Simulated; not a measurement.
An input (r2SCAN (plane waves to 500 eV, PAW, scalar-relativistic without spin-orbit coupling)):

Input:
```yaml
crystal:
  lattice:
    - [-2.0333120508, 2.0333120508, 2.0333120508]
    - [2.0333120508, -2.0333120508, 2.0333120508]
    - [2.0333120508, 2.0333120508, -2.0333120508]
  atoms:
    - { symbol: Y, position: [0, 0, 0] }
basis: { ecutwfc: 500, ecutrho_ratio: 4, xc_grid: 4, fft_grid_basis: typed }
kpoints: { mp_grid: { grid: [16, 16, 16] } }
hamiltonian:
  xc: r2scan
  dispersion: none
  pseudopotentials: { kind: paw }
scf: { occupations: { method: fermi_dirac, width: 0.05 }, convergence: { dr2_threshold: 0.0000000001 } }
output: { forces: true, stress: true }
checkpoint: { write: state.ck, write_every: 1000 }
```

Task: Which symmetry and how many k-points will the program report, and about how many plane waves at Γ?

Result: Space group Im-3m (ITA 229) with 48 operations, k-points 145 of 4096, and 887 plane waves at Γ.

Stability against distortions was not tested. The final runs are not spin-polarised. The cell was made from Rb by this change: Rb → Y; the result is bcc yttrium, which is known as the metal's high-temperature phase; at low temperature yttrium is hexagonal close-packed. Y has a high density of states at the Fermi level and may be magnetic at this level.
